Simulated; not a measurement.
A run: KNbO3 with a change (isotropic strain −0.28 %); Kohn–Sham DFT with the r2SCAN functional, run with PAW and 500 eV plane waves, no SOC.

Input:

Input:
```yaml
crystal:
  lattice:
    - [3.9642113774, 0, 0]
    - [0, 3.9642113774, 0]
    - [0, 0, 4.0960261147]
  atoms:
    - { symbol: Nb, position: [0.5, 0.5, 0.4523699541] }
    - { symbol: K, position: [0, 0, 0.9352606646] }
    - { symbol: O, position: [0.5, 0.5, 0.9015947656] }
    - { symbol: O, position: [0.5, 0, 0.4083873079] }
    - { symbol: O, position: [0, 0.5, 0.4083873079] }
basis: { ecutwfc: 500, ecutrho_ratio: 4, xc_grid: 4, fft_grid_basis: typed }
kpoints: { mp_grid: { grid: [8, 8, 8] } }
hamiltonian:
  xc: r2scan
  dispersion: none
  pseudopotentials: { kind: paw }
scf: { occupations: { method: fermi_dirac, width: 0.05 }, convergence: { dr2_threshold: 0.0000000005 } }
relax: { f_tol: 0.005, max_steps: 50 }
output: { forces: true, stress: true }
checkpoint: { write: state.ck, write_every: 1000 }
```

Output (explanatory and most iteration lines left out):

```
Relaxation: its limit of steps is 50 (relax.max_steps)
Pseudopotential: Nb, paw, valence charge 13
Pseudopotential: K, paw, valence charge 9
Pseudopotential: O, paw, valence charge 6
Crystal: 5 atoms, lattice volume = 64.369 Å³
Basis set: ecut = 500 eV, 1639 PW (Γ), exchange–correlation on 120×120×120 points (64 copies of the dense FFT grid, shifted against one another)
Bands: 25, of which v1, the nominal top of the filled ones, is band 20 counted from 1 (19 counted from 0)
Symmetry: 8 space group operations
Space group: P4mm (ITA 99), of the structure as read, at distance tolerance 4.0e-5 Å
k-points: 75 of 512 (time reversal used)
Functional: x = r2scan, c = r2scan; τ floored in thin density (d = 2e-4 eV/Å³)
SCF iter   1: F=—  HF=-7817.914767 eV  |F-HF|=—  |Δ(HF+E_count)|=         —  Δρ=1.52e-2  dr2=2.08e-1  dr2_τ=2.77e-1  ethr=1.77e-3  ⟨swp⟩=6.2  Hψ=8602  notcnv=0
SCF iter   2: F=—  HF=-7817.934592 eV  |F-HF|=—  |Δ(HF+E_count)|=   1.98e-2  Δρ=7.14e-3  dr2=1.16e-2  dr2_τ=1.23e-2  ethr=5.21e-4  ⟨swp⟩=2.2  Hψ=3783  notcnv=0  defer=70
SCF 1 converged in 9 iterations: F = -7817.933269 eV  dr2 = 2.14e-10
relax step   1: F+E_penalty+E_count = -7817.93326851 eV  Δ(F+E_penalty+E_count) = +0.000e0 eV  max|allowed force component| = 1.397e-1 eV/Å  Δτ_max = 0.0000 Å  (9 SCF iters, accepted)
Crystal: 5 atoms, lattice volume = 64.369 Å³
SCF iter   1: F=—  HF=-7817.933381 eV  |F-HF|=—  |Δ(HF+E_count)|=         —  Δρ=5.95e-4  dr2=1.48e-4  dr2_τ=2.26e-3  ethr=3.67e-7  ⟨swp⟩=2.0  Hψ=6072  notcnv=0  defer=70
SCF iter   2: F=—  HF=-7817.933553 eV  |F-HF|=—  |Δ(HF+E_count)|=   1.72e-4  Δρ=3.10e-4  dr2=3.69e-5  dr2_τ=6.27e-6  ethr=3.67e-7  ⟨swp⟩=2.0  Hψ=2982  notcnv=0  defer=70
SCF 2 converged in 8 iterations: F = -7817.933552 eV  dr2 = 1.27e-10
relax step   2: F+E_penalty+E_count = -7817.93355164 eV  Δ(F+E_penalty+E_count) = -2.831e-4 eV  max|allowed force component| = 8.570e-2 eV/Å  Δτ_max = 0.0051 Å  (8 SCF iters, accepted)
Crystal: 5 atoms, lattice volume = 64.369 Å³
SCF iter   1: F=—  HF=-7817.933439 eV  |F-HF|=—  |Δ(HF+E_count)|=         —  Δρ=2.76e-4  dr2=5.04e-5  dr2_τ=8.00e-4  ethr=1.09e-6  ⟨swp⟩=2.1  Hψ=4673  notcnv=0  defer=70
SCF iter   2: F=—  HF=-7817.933682 eV  |F-HF|=—  |Δ(HF+E_count)|=   2.43e-4  Δρ=1.73e-4  dr2=1.58e-5  dr2_τ=1.52e-6  ethr=1.26e-7  ⟨swp⟩=2.0  Hψ=3970  notcnv=0  defer=70
SCF 3 converged in 7 iterations: F = -7817.933678 eV  dr2 = 9.08e-11
relax step   3: F+E_penalty+E_count = -7817.93367823 eV  Δ(F+E_penalty+E_count) = -1.266e-4 eV  max|allowed force component| = 4.765e-2 eV/Å  Δτ_max = 0.0032 Å  (7 SCF iters, accepted)
Crystal: 5 atoms, lattice volume = 64.369 Å³
SCF iter   1: F=—  HF=-7817.933667 eV  |F-HF|=—  |Δ(HF+E_count)|=         —  Δρ=1.74e-4  dr2=1.45e-5  dr2_τ=1.94e-4  ethr=2.03e-7  ⟨swp⟩=2.1  Hψ=4496  notcnv=0  defer=70
SCF iter   2: F=—  HF=-7817.933735 eV  |F-HF|=—  |Δ(HF+E_count)|=   6.74e-5  Δρ=1.12e-4  dr2=3.37e-6  dr2_τ=8.52e-7  ethr=3.64e-8  ⟨swp⟩=2.0  Hψ=3819  notcnv=0  defer=70
SCF 4 converged in 7 iterations: F = -7817.933732 eV  dr2 = 2.15e-10
relax step   4: F+E_penalty+E_count = -7817.93373177 eV  Δ(F+E_penalty+E_count) = -5.353e-5 eV  max|allowed force component| = 1.828e-2 eV/Å  Δτ_max = 0.0014 Å  (7 SCF iters, accepted)
Crystal: 5 atoms, lattice volume = 64.369 Å³
SCF iter   1: F=—  HF=-7817.933698 eV  |F-HF|=—  |Δ(HF+E_count)|=         —  Δρ=1.60e-4  dr2=1.64e-5  dr2_τ=3.05e-4  ethr=9.99e-7  ⟨swp⟩=2.0  Hψ=4003  notcnv=0  defer=70
SCF iter   2: F=—  HF=-7817.933762 eV  |F-HF|=—  |Δ(HF+E_count)|=   6.41e-5  Δρ=1.02e-4  dr2=6.17e-6  dr2_τ=6.24e-7  ethr=4.09e-8  ⟨swp⟩=2.0  Hψ=3975  notcnv=0  defer=70
SCF 5 converged in 7 iterations: F = -7817.933758 eV  dr2 = 3.21e-10
relax step   5: F+E_penalty+E_count = -7817.93375797 eV  Δ(F+E_penalty+E_count) = -2.621e-5 eV  max|allowed force component| = 1.212e-3 eV/Å  Δτ_max = 0.0018 Å  (7 SCF iters, accepted)
Crystal: 5 atoms, lattice volume = 64.369 Å³
SCF iter   1: F=—  HF=-7817.933758 eV  |F-HF|=—  |Δ(HF+E_count)|=         —  Δρ=8.55e-7  dr2=3.22e-10  dr2_τ=5.09e-11  ethr=1.00e-12  ⟨swp⟩=2.3  Hψ=9035  notcnv=0
SCF iter   2: F=-7817.933758 eV  HF=-7817.933758 eV  |F-HF|=3.09e-11  |Δ(HF+E_count)|=  3.64e-11  Δρ=4.33e-7  dr2=8.46e-11  dr2_τ=1.63e-11  ethr=1.00e-12  ⟨swp⟩=4.0  Hψ=5729  notcnv=0
SCF 6 converged in 2 iterations: F = -7817.933758 eV  dr2 = 8.46e-11
SCF converged after 2 iterations
Free energy (F): -7817.933758 eV
Internal energy: -7817.933758 eV  (E = F + TS)
E sigma→0 (E₀):  -7817.933758 eV
Fermi energy:    9.102070 eV
--- Forces (eV/Å), atoms counted from 1 ---
  atom   1  Nb     0.00000000     0.00000000    -0.00013592
  atom   2  K      0.00000000     0.00000000    -0.00124764
  atom   3  O      0.00000000     0.00000000     0.00008209
  atom   4  O     -0.00000000     0.00000000     0.00054337
  atom   5  O      0.00000000     0.00000000     0.00054337
--- Stress (GPa, compression-positive) ---
        1.555134       0.000000      -0.000000
        0.000000       1.555134       0.000000
       -0.000000       0.000000       0.844406
  P = ⅓ Tr σ = 1.3182 GPa (13.182 kbar)
--- Relaxed structure (5 steps of the walk, 5 accepted, 0 SCFs on fresh bases) ---
  atoms:
    - { symbol: Nb, position: [0.5, 0.5, 0.45188160247152354] }
    - { symbol: K, position: [-1.6518195392525544e-34, 0.0, 0.9348215946100108] }
    - { symbol: O, position: [0.5, 0.5, 0.9029200654474322] }
    - { symbol: O, position: [0.5, 0.0, 0.4081883687855168] }
    - { symbol: O, position: [-1.165990263001803e-34, 0.5, 0.4081883687855168] }
```

Whether these cells are dynamically stable was not tested. The cell was made from KNbO3 (space group P4mm, No. 99) by this change: isotropic strain −0.28 %. This is not the structure that KNbO3 has at room temperature and ambient pressure.
